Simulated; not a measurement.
# Zn3N2 (Ia-3, No. 206; structure not from a measured cell): properties by level of theory

Reference values: formation enthalpy -0.047 eV/atom (measured, 298 K, not corrected to a static lattice; as tabulated in Friedrich and Curtarolo (2024), arXiv:2310.18187).

```json
[
 {"level (code)": "LDA", "equilibrium lattice constant a (Å)": "9.576", "formation enthalpy (eV/atom)": "-0.102"},
 {"level (code)": "PBE", "equilibrium lattice constant a (Å)": "(withheld)", "formation enthalpy (eV/atom)": "0.132"},
 {"level (code)": "PBE-D3(BJ)", "equilibrium lattice constant a (Å)": "(withheld)", "formation enthalpy (eV/atom)": "(withheld)"}
]
```

Problem. What belongs in the gaps?

Solution. 
- PBE, equilibrium lattice constant a (Å): 9.837
- PBE-D3(BJ), equilibrium lattice constant a (Å): 9.736
- PBE-D3(BJ), formation enthalpy (eV/atom): 0.083

Caveats: the relaxation could not lower the start's symmetry, so the cell can be a saddle point above a distorted one (LDA, PBE, PBE-D3(BJ)). The program's density-functional and Hartree–Fock values are scalar-relativistic unless marked +SOC, with PAW data made under PBE.

The computed numbers hold no vibrational or temperature effects. A second code gives formation enthalpies about 0.08 eV per N atom (not per atom of the compound) lower than the program's, so part of the distance by which PBE and PBE-D3(BJ) lie above the measured value is numerical and not the functional's. LDA already lies below the measured value, and the same shift would take it further away.
